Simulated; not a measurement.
Starting geometry of a relaxation of a model of amorphous Hf$_{18}$O$_{38}$Si, as a machine-learned potential (CHGNet) left it. It is a model cell: composition and starting density were chosen by hand, and all elements were melted together.

```
CELL_PARAMETERS angstrom
      9.05510     0.00000     0.00000
      0.00000     9.05510     0.00000
      0.00000     0.00000     9.05510
ATOMIC_POSITIONS crystal
  Hf 0.23856 0.74333 0.16372
  Hf 0.79672 0.86753 0.67944
  Hf 0.38414 0.10895 0.03736
  Hf 0.58738 0.15944 0.70678
  Hf 0.32971 0.65804 0.50469
  Hf 0.96125 0.25671 0.72412
  Hf 0.74835 0.97614 0.19650
  Hf 0.94122 0.58677 0.86351
  Hf 0.02373 0.97745 0.98937
  Hf 0.57931 0.58186 0.27532
  Hf 0.25318 0.91029 0.74940
  Hf 0.13645 0.38289 0.08525
  Hf 0.46398 0.01193 0.39715
  Hf 0.92673 0.66594 0.31153
  Hf 0.25426 0.30486 0.43117
  Hf 0.87144 0.24444 0.37086
  Hf 0.70531 0.50496 0.61774
  Hf 0.33536 0.47644 0.81556
  O  0.60333 0.94676 0.61017
  O  0.25650 0.90978 0.00571
  O  0.80904 0.95332 0.98700
  O  0.41853 0.76565 0.29806
  O  0.55449 0.62724 0.50684
  O  0.97206 0.55090 0.08680
  O  0.05250 0.22830 0.52849
  O  0.93057 0.04859 0.30351
  O  0.41220 0.04508 0.81574
  O  0.32222 0.14581 0.27767
  O  0.52541 0.99376 0.16045
  O  0.27094 0.58269 0.02752
  O  0.59336 0.19928 0.94310
  O  0.53452 0.40488 0.73409
  O  0.33925 0.32184 0.99035
  O  0.61480 0.46943 0.08876
  O  0.38004 0.47335 0.33401
  O  0.42117 0.18323 0.54332
  O  0.32911 0.69287 0.74298
  O  0.75580 0.28628 0.57813
  O  0.09887 0.07255 0.78406
  O  0.92885 0.49321 0.65879
  O  0.26527 0.45765 0.60058
  O  0.66444 0.10172 0.37372
  O  0.02598 0.79524 0.81911
  O  0.72755 0.75297 0.23392
  O  0.02739 0.82176 0.16005
  O  0.74141 0.67330 0.77956
  O  0.77440 0.49445 0.37213
  O  0.07004 0.36495 0.29793
  O  0.79188 0.24201 0.15076
  O  0.10374 0.41234 0.85396
  O  0.81304 0.08504 0.73948
  O  0.81230 0.37827 0.88466
  O  0.14732 0.66674 0.36415
  O  0.10537 0.16736 0.05918
  O  0.29935 0.89102 0.53355
  O  0.87643 0.77631 0.50014
  Si 0.70105 0.32565 0.02000
```

Calculation: PBE, scalar-relativistic without spin-orbit coupling (plane waves to 420 eV, PAW). Sampling: the zone centre alone; Fermi-Dirac width 0.02 eV; no spin polarisation. The cell may change its shape at fixed volume.

Bonds are counted up to Hf-Hf 3.34 Å, Hf-O 2.50 Å, Hf-Si 2.89 Å, O-O 1.58 Å, O-Si 2.12 Å, Si-Si 2.60 Å. Two cations that share two anions don't count as bonded, nor two that share one unless they lie closer than Hf-Hf 3.25 Å, Hf-Si 2.81 Å, Si-Si 2.38 Å.

Question: What does the relaxation do?

Answer: The energy falls by 37 meV/atom in 33 steps, and the largest force component goes from 0.42 to 0.021 eV/Å. The run converged. Stress components of up to 0.9 GPa stay. Mean coordination at one set of cut-offs (metal atoms count anions alone where O, N, F or Cl are present): Hf 6.11 to 6.06, O 3.00 to 2.97, Si 4.00 to 4.00.

Question: Which 12 atoms move most, and how (Å, apart from the cell's own change and a common shift)?

Answer: 
```json
[
 {"atom": "O49", "dx": "-0.50", "dy": "1.06", "dz": "0.71"},
 {"atom": "O26", "dx": "-0.44", "dy": "0.43", "dz": "-1.22"},
 {"atom": "O47", "dx": "0.30", "dy": "0.74", "dz": "0.41"},
 {"atom": "O35", "dx": "-0.58", "dy": "-0.51", "dz": "-0.34"},
 {"atom": "O29", "dx": "-0.40", "dy": "-0.64", "dz": "-0.37"},
 {"atom": "Hf7", "dx": "-0.49", "dy": "-0.04", "dz": "-0.69"},
 {"atom": "O31", "dx": "0.12", "dy": "-0.18", "dz": "0.81"},
 {"atom": "O56", "dx": "0.45", "dy": "0.69", "dz": "0.13"},
 {"atom": "O23", "dx": "-0.18", "dy": "-0.70", "dz": "-0.23"},
 {"atom": "Hf14", "dx": "0.25", "dy": "0.54", "dz": "0.13"},
 {"atom": "O45", "dx": "0.37", "dy": "0.39", "dz": "0.26"},
 {"atom": "O28", "dx": "-0.06", "dy": "-0.56", "dz": "0.07"}
]
```
